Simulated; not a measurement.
# YN: response to strain

Consider YN in the rock salt structure (space group Fm-3m, No. 225).

```
YN
1.0
    0.00000     2.42806     2.42806
    2.42806     0.00000     2.42806
    2.42806     2.42806     0.00000
Y N
1 1
Direct
  0.50000   0.50000   0.50000
  0.00000   0.00000   0.00000
```

Cartesian axes are those of the cell as printed.

Strains are applied to the cell and any free atomic positions relax; under biaxial strain the out-of-plane vector relaxes too.

Levels (PAW): PBEsol (420 eV, without spin-orbit coupling); r2SCAN (500 eV, without spin-orbit coupling).

Band gaps by level, all at the geometries relaxed with PBEsol:

| case | PBEsol | r2SCAN |
|---|---|---|
| base | 0.08 eV | 0.54 eV |
| biaxial strain +3.61 %, plane normal [001], relaxed out of plane | zero | (withheld) |
| uniaxial strain ε_yy = −3.43 % | zero | (withheld) |
| tensor shear ε_xy = −0.58 % | 0.05 eV | (withheld) |
| tensor shear ε_xz = −3.61 % | zero | (withheld) |

Q: What belongs in the blanks?

A: 
- biaxial strain +3.61 %, plane normal [001], relaxed out of plane, r2SCAN: 0.38 eV
- uniaxial strain ε_yy = −3.43 %, r2SCAN: 0.27 eV
- tensor shear ε_xy = −0.58 %, r2SCAN: 0.51 eV
- tensor shear ε_xz = −3.61 %, r2SCAN: 0.32 eV

Single points use the geometry relaxed with PBEsol. A case with no gap was solved on a k-mesh chosen for an insulator, which is coarse for it. No phonon test of stability was made. The base started in Pnma and relaxed to Fm-3m at this level. All final runs are without spin polarisation. A zero or small gap of YN can be the functional's error rather than a property of the material.
